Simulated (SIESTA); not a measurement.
# Input and output of a self-consistent single point for TiMnAl (Amm2, 12 atoms in the cell) (SIESTA)

Computed with LDA PW92, numerical atomic orbitals DZP, PseudoDojo LDA standard norm-conserving potentials (rewritten from UPF to PSML) run with SIESTA.

Input:

```
# files in the folder: Ti.psml Mn.psml Al.psml (PseudoDojo LDA standard)
SystemName  TiMnAl
SystemLabel timnal

NumberOfAtoms                12
NumberOfSpecies              3
%block ChemicalSpeciesLabel
  1 22 Ti
  2 25 Mn
  3 13 Al
%endblock ChemicalSpeciesLabel
LatticeConstant              8.135310 Ang
%block LatticeVectors
     1.000000000    0.000000000    0.000000000
     0.000000000    0.305648463    0.522449667
     0.000000000   -0.305648463    0.522449667
%endblock LatticeVectors
AtomicCoordinatesFormat      Fractional
%block AtomicCoordinatesAndAtomicSpecies
     0.303370000    0.334290000    0.334290000  1
     0.696630000    0.334290000    0.334290000  1
     0.175040000    0.671590000    0.671590000  1
     0.824960000    0.671590000    0.671590000  1
     0.500000000    0.832780000    0.832780000  2
     0.000000000    0.176010000    0.640410000  2
     0.000000000    0.640410000    0.176010000  2
     0.000000000    0.175000000    0.175000000  2
     0.239930000    0.993150000    0.993150000  3
     0.760070000    0.993150000    0.993150000  3
     0.500000000    0.832370000    0.344710000  3
     0.500000000    0.344710000    0.832370000  3
%endblock AtomicCoordinatesAndAtomicSpecies

XC.functional                LDA
XC.authors                   PW92
PAO.BasisSize                DZP
PAO.EnergyShift              0.005 Ry
MeshCutoff                   300 Ry
%block kgrid.MonkhorstPack
    3   0   0  0.0
    0   6   0  0.0
    0   0   6  0.0
%endblock kgrid.MonkhorstPack
OccupationFunction           FD
ElectronicTemperature        1160.45 K
Spin                         polarized
%block DM.InitSpin
  1 +0.00
  2 +0.00
  3 +0.00
  4 +0.00
  5 +4.00
  6 +0.00
  7 +0.00
  8 +0.00
  9 +0.00
  10 +0.00
  11 +0.00
  12 +0.00
%endblock DM.InitSpin

MaxSCFIterations             150
SCF.Mixer.Method             Broyden
SCF.Mixer.Weight             0.1
SCF.Mixer.History            8
SCF.DM.Tolerance             1.0E-05
Diag.ParallelOverK           true
WriteForces                  true
Charge.Mulliken              end
```

Output (repeated stretches shortened):

```
reinit: Reading from file input.fdf

reinit: System Name: TiMnAl
reinit: System Label: timnal

NOTE on units for spin output:
{S} is the spin magnetic moment, in units of the Bohr magneton,
assuming a g-factor for the electron spin of exactly 2.
The spin magnetic moment is then numerically equal to the charge inbalance,
in units of electrons, between the spin-up and -down channels.

coor:   Atomic-coordinates input format  =     Fractional

siesta: Atomic coordinates (Bohr) and species
siesta:      4.66386   0.00000   5.36996  1        1
siesta:     10.70965   0.00000   5.36996  1        2
siesta:      2.69098   0.00000  10.78827  1        3
siesta:     12.68253   0.00000  10.78827  1        4
siesta:      7.68675   0.00000  13.37758  2        5
siesta:      0.00000  -2.18216   6.55739  2        6
siesta:      0.00000   2.18216   6.55739  2        7
siesta:      0.00000   0.00000   2.81116  2        8
siesta:      3.68857   0.00000  15.95373  3        9
siesta:     11.68494   0.00000  15.95373  3       10
siesta:      7.68675   2.29146   9.45417  3       11
siesta:      7.68675  -2.29146   9.45417  3       12

siesta: System type = bulk

initatomlists: Number of atoms, orbitals, and projectors:     12   204   216

siesta: ******************** Simulation parameters ****************************
redata: Spin configuration                          = collinear
redata: Time-Reversal Symmetry                      = T
redata: Number of Atomic Species                    =        3
redata: Mesh Cutoff                                 =   300.0000 Ry
redata: Net charge of the system                    =     0.0000 |e|
redata: Min. number of SCF Iter                     =        0
redata: Max. number of SCF Iter                     =      150
redata: SCF convergence failure will abort job
redata: SCF mix quantity                            = Hamiltonian
redata: Mix DM or H after convergence               =   F
   [... lines left out ...]
diag: Used triangular part                          = Lower
diag: Absolute tolerance                            =  0.100E-15
diag: Orthogonalization factor                      =  0.100E-05
diag: Memory factor                                 =  1.0000

superc: Internal auxiliary supercell:     3 x     5 x     5  =      75
superc: Number of atoms, orbitals, and projectors:    900  15300  16200

                        Single-point calculation

superc: Internal auxiliary supercell:     3 x     5 x     5  =      75
superc: Number of atoms, orbitals, and projectors:    900  15300  16200

outcell: Unit cell vectors (Ang):
        8.135310    0.000000    0.000000
        0.000000    2.486545    4.250290
        0.000000   -2.486545    4.250290

outcell: Cell vector modules (Ang)   :    8.135310    4.924213    4.924213
outcell: Cell angles (23,13,12) (deg):     60.6578     90.0000     90.0000
outcell: Cell volume (Ang**3)        :    171.9567
new_DM -- step:     1
Initializing Density Matrix...

Attempting to read DM from file... Failed...
DM filled with atomic data (user-defined):

InitMesh: MESH = 90 x 48 x 48 = 207360
InitMesh: Mesh cutoff (required, used) =   300.000   338.251 Ry

stepf: Fermi-Dirac step function
        iscf     Eharris(eV)        E_KS(eV)     FreeEng(eV)     dDmax    Ef(eV) dHmax(eV)
   scf:    1   -18232.003345   -18475.777578   -18476.039151  0.714738 -5.279304 39.479237
     spin moment: {S} , |S| = {        0.0        0.0    2.46599 }     2.46599
   scf:    2   -17869.226482   -18378.540234   -18378.917187  0.555302 -6.307263 50.010948
     spin moment: {S} , |S| = {        0.0        0.0    2.80206 }     2.80206
   scf:    3   -18468.338610   -18544.615725   -18544.917874  0.464047 -5.928815 13.308477
     spin moment: {S} , |S| = {        0.0        0.0    2.13553 }     2.13553
   scf:    4   -18559.594728   -18554.403710   -18554.735547  0.143161 -6.111323  7.783563
     spin moment: {S} , |S| = {        0.0        0.0    2.32488 }     2.32488
   scf:    5   -18546.987354   -18555.650877   -18556.093174  0.068262 -6.662633  8.162290
     spin moment: {S} , |S| = {        0.0        0.0    2.29432 }     2.29432
   scf:    6   -18559.154285   -18558.827226   -18559.231141  0.066001 -6.633738  1.421083
   [... lines left out ...]
   scf:   61   -18559.233210   -18559.233210   -18559.656194  0.000014 -6.708336  0.000750
     spin moment: {S} , |S| = {        0.0        0.0    0.98042 }     0.98042
   scf:   62   -18559.233210   -18559.233210   -18559.656194  0.000015 -6.708336  0.000764
     spin moment: {S} , |S| = {        0.0        0.0    0.98044 }     0.98044
   scf:   63   -18559.233211   -18559.233210   -18559.656194  0.000014 -6.708336  0.000683
     spin moment: {S} , |S| = {        0.0        0.0    0.98046 }     0.98046
   scf:   64   -18559.233211   -18559.233211   -18559.656195  0.000013 -6.708336  0.000620
     spin moment: {S} , |S| = {        0.0        0.0    0.98048 }     0.98048
   scf:   65   -18559.233211   -18559.233211   -18559.656195  0.000011 -6.708336  0.000481
     spin moment: {S} , |S| = {        0.0        0.0    0.98050 }     0.98050
   scf:   66   -18559.233214   -18559.233212   -18559.656195  0.000010 -6.708335  0.000589
     spin moment: {S} , |S| = {        0.0        0.0    0.98053 }     0.98053
SCF Convergence by DM+H criterion
max |DM_out - DM_in|         :     0.0000099636
max |H_out - H_in|      (eV) :     0.0005889054
SCF cycle converged after 66 iterations

Using DM_out to compute the final energy and forces

siesta: E_KS(eV) =           -18559.2332

siesta: E_KS - E_eggbox =    -18559.2332

siesta: Atomic forces (eV/Ang):
     1   -0.229128   -0.000003    0.062250
     2    0.229108   -0.000003    0.062253
     3   -0.207586    0.000001    0.032716
     4    0.207581    0.000001    0.032715
     5   -0.000013   -0.000000    0.202527
     6    0.000014    0.265062   -0.179318
     7    0.000014   -0.265059   -0.179314
     8    0.000024   -0.000002    0.092235
     9   -0.199322    0.000002   -0.116867
    10    0.199341    0.000002   -0.116846
    11   -0.000017    0.050485    0.057981
    12   -0.000017   -0.050486    0.057981
   Tot    0.000000   -0.000000    0.008315
   Max    0.265062
   Res    0.126272    sqrt( Sum f_i^2 / 3N )
   Max    0.265062    constrained

Stress tensor Voigt[x,y,z,yz,xz,xy] (kbar):      114.94      117.37      125.36       -0.00       -0.00       -0.00
(Free)E + p*V (eV/cell)   -18572.4520
Target enthalpy (eV/cell)   -18559.6562

siesta: Program's energy decomposition (eV):
siesta: Ebs     =     -3942.423471
siesta: Eions   =     26351.950762
siesta: Ena     =      3491.427595
siesta: Ekin    =      7866.885922
siesta: Enl     =      -730.197277
siesta: Eso     =         0.000000
siesta: Edftu   =         0.000000
siesta: DEna    =       188.909105
siesta: DUscf   =         4.318887
siesta: DUext   =         0.000000
siesta: Ex      =     -2767.156969
siesta: Ec      =      -261.469714
siesta: Exc     =     -3028.626682
siesta: Eharris =    -18559.233214
siesta: Etot    =    -18559.233212
siesta: FreeEng =    -18559.656195

siesta: Atomic forces (eV/Ang):
siesta:      1   -0.229128   -0.000003    0.062250
siesta:      2    0.229108   -0.000003    0.062253
siesta:      3   -0.207586    0.000001    0.032716
siesta:      4    0.207581    0.000001    0.032715
siesta:      5   -0.000013   -0.000000    0.202527
siesta:      6    0.000014    0.265062   -0.179318
   [... lines left out ...]
siesta: Cell volume =        171.956655 Ang**3
siesta:        -119.22294171       -124.82496846  kBar
   [... lines left out ...]

Species: Al
Atom  Qatom  Qorb
               3s      3s      3py     3pz     3px     3py     3pz     3px
               3Pdxy   3Pdyz   3Pdz2   3Pdxz   3Pdx2-y2
   9  1.791   0.246   0.197   0.035   0.103   0.155   0.244   0.208   0.187
              0.100   0.074   0.083   0.083   0.075
  10  1.791   0.246   0.197   0.035   0.103   0.155   0.244   0.208   0.187
              0.100   0.074   0.083   0.083   0.075
  11  1.560   0.185   0.230  -0.127   0.124  -0.160   0.314   0.248   0.331
              0.084   0.069   0.082   0.086   0.094
  12  1.560   0.185   0.230  -0.127   0.124  -0.160   0.314   0.248   0.331
              0.084   0.069   0.082   0.086   0.094

mulliken: Qtot =       59.510

Mulliken Atomic Populations:
Atom #   charge [q] valence [e]      Sz [e]  Species
     1     0.044045   11.955955   -0.082002  Ti
     2     0.044032   11.955968   -0.082003  Ti
     3     0.196558   11.803442   -0.020497  Ti
     4     0.196549   11.803451   -0.020496  Ti
     5     0.415440   14.584560    1.326928  Mn
     6     0.169503   14.830497   -0.040443  Mn
     7     0.169491   14.830509   -0.040443  Mn
     8     0.081297   14.918703    0.027204  Mn
     9    -0.573951    3.573951   -0.007864  Al
    10    -0.573953    3.573953   -0.007864  Al
    11    -0.084505    3.084505   -0.035996  Al
    12    -0.084505    3.084505   -0.035996  Al
 Total    -0.000000                0.980527
```

The run converged in 66 iterations.

The starting cell comes from a database of computed structures (which also holds hypothetical and non-ambient phases and stackings), without a prior relaxation at this level. Only one of the four Mn atoms was given a starting moment, and no other magnetic order was tried, so this may not be the magnetic ground state. Values carry the incompleteness of an atom-centred basis. With a pressure of about -12 GPa the cell is away from its equilibrium volume at this level.

Cost on one core of a shared machine: roughly 40 min.
